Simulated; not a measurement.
Step 2 of the relaxation of S interstitial in rock-salt TiC, charge 0: positions (Å) and forces (eV/Å). The numbers are results of PBE, PAW (plane waves to 420 eV), not measurements. 4×4×4 shifted k-points, no spin polarisation. The relaxation began from host sites. No random moves were made, so the site's symmetry is held. Other starts of this defect can end lower.

```
65
Lattice="8.6661 0.0000 0.0000 0.0000 8.6661 0.0000 0.0000 0.0000 8.6661" Properties=species:S:1:pos:R:3:forces:R:3 pbc="T T T"
Ti    -0.1131    -0.1131    -0.1131   -2.3910   -2.3910   -2.3910
Ti    -0.1131     2.2797     2.2797   -2.3910    2.3910    2.3910
Ti     2.2797    -0.1131     2.2797    2.3910   -2.3910    2.3910
Ti     2.2797     2.2797    -0.1131    2.3910    2.3910   -2.3910
C      0.0013     0.0013     2.1652    0.1460    0.1460   -0.1460
C      0.0013     2.1652     0.0013    0.1460   -0.1460    0.1460
C      2.1652     0.0013     0.0013   -0.1460    0.1460    0.1460
C      2.1652     2.1652     2.1652   -0.1460   -0.1460   -0.1460
Ti     0.0088     0.0088     4.3350   -0.1204   -0.1204    0.2368
Ti     0.0088     2.1577     6.4976   -0.1204    0.1204   -0.2368
Ti     2.1577     0.0088     6.4976    0.1204   -0.1204   -0.2368
Ti     2.1577     2.1577     4.3350    0.1204    0.1204    0.2368
C     -0.0103    -0.0103     6.4535   -0.0335   -0.0335    0.3081
C     -0.0103     2.1768     4.3791   -0.0335    0.0335   -0.3081
C      2.1768    -0.0103     4.3791    0.0335   -0.0335   -0.3081
C      2.1768     2.1768     6.4535    0.0335    0.0335    0.3081
Ti     0.0088     4.3350     0.0088   -0.1204    0.2368   -0.1204
Ti     0.0088     6.4976     2.1577   -0.1204   -0.2368    0.1204
Ti     2.1577     4.3350     2.1577    0.1204    0.2368    0.1204
Ti     2.1577     6.4976     0.0088    0.1204   -0.2368   -0.1204
C     -0.0103     4.3791     2.1768   -0.0335   -0.3081    0.0335
C     -0.0103     6.4535    -0.0103   -0.0335    0.3081   -0.0335
C      2.1768     4.3791    -0.0103    0.0335   -0.3081   -0.0335
C      2.1768     6.4535     2.1768    0.0335    0.3081    0.0335
Ti     0.0010     4.3390     4.3390   -0.0585    0.3317    0.3317
Ti     0.0010     6.4936     6.4936   -0.0585   -0.3317   -0.3317
Ti     2.1655     4.3390     6.4936    0.0585    0.3317   -0.3317
Ti     2.1655     6.4936     4.3390    0.0585   -0.3317    0.3317
C     -0.0011     4.3267     6.5059    0.0329   -0.0020    0.0020
C     -0.0011     6.5059     4.3267    0.0329    0.0020   -0.0020
C      2.1676     4.3267     4.3267   -0.0329   -0.0020   -0.0020
C      2.1676     6.5059     6.5059   -0.0329    0.0020    0.0020
Ti     4.3350     0.0088     0.0088    0.2368   -0.1204   -0.1204
Ti     4.3350     2.1577     2.1577    0.2368    0.1204    0.1204
Ti     6.4976     0.0088     2.1577   -0.2368   -0.1204    0.1204
Ti     6.4976     2.1577     0.0088   -0.2368    0.1204   -0.1204
C      4.3791    -0.0103     2.1768   -0.3081   -0.0335    0.0335
C      4.3791     2.1768    -0.0103   -0.3081    0.0335   -0.0335
C      6.4535    -0.0103    -0.0103    0.3081   -0.0335   -0.0335
C      6.4535     2.1768     2.1768    0.3081    0.0335    0.0335
Ti     4.3390     0.0010     4.3390    0.3317   -0.0585    0.3317
Ti     4.3390     2.1655     6.4936    0.3317    0.0585   -0.3317
Ti     6.4936     0.0010     6.4936   -0.3317   -0.0585   -0.3317
Ti     6.4936     2.1655     4.3390   -0.3317    0.0585    0.3317
C      4.3267    -0.0011     6.5059   -0.0020    0.0329    0.0020
C      4.3267     2.1676     4.3267   -0.0020   -0.0329   -0.0020
C      6.5059    -0.0011     4.3267    0.0020    0.0329   -0.0020
C      6.5059     2.1676     6.5059    0.0020   -0.0329    0.0020
Ti     4.3390     4.3390     0.0010    0.3317    0.3317   -0.0585
Ti     4.3390     6.4936     2.1655    0.3317   -0.3317    0.0585
Ti     6.4936     4.3390     2.1655   -0.3317    0.3317    0.0585
Ti     6.4936     6.4936     0.0010   -0.3317   -0.3317   -0.0585
C      4.3267     4.3267     2.1676   -0.0020   -0.0020   -0.0329
C      4.3267     6.5059    -0.0011   -0.0020    0.0020    0.0329
C      6.5059     4.3267    -0.0011    0.0020   -0.0020    0.0329
C      6.5059     6.5059     2.1676    0.0020    0.0020   -0.0329
Ti     4.3344     4.3344     4.3344   -0.0530   -0.0530   -0.0530
Ti     4.3344     6.4982     6.4982   -0.0530    0.0530    0.0530
Ti     6.4982     4.3344     6.4982    0.0530   -0.0530    0.0530
Ti     6.4982     6.4982     4.3344    0.0530    0.0530   -0.0530
C      4.3307     4.3307     6.5018    0.0745    0.0745   -0.0745
C      4.3307     6.5018     4.3307    0.0745   -0.0745    0.0745
C      6.5018     4.3307     4.3307   -0.0745    0.0745    0.0745
C      6.5018     6.5018     6.5018   -0.0745   -0.0745   -0.0745
S      1.0833     1.0833     1.0833    0.0000    0.0000    0.0000
```

The cell's energy here lies 1.58 eV above the relaxed end, reached after 6 steps.
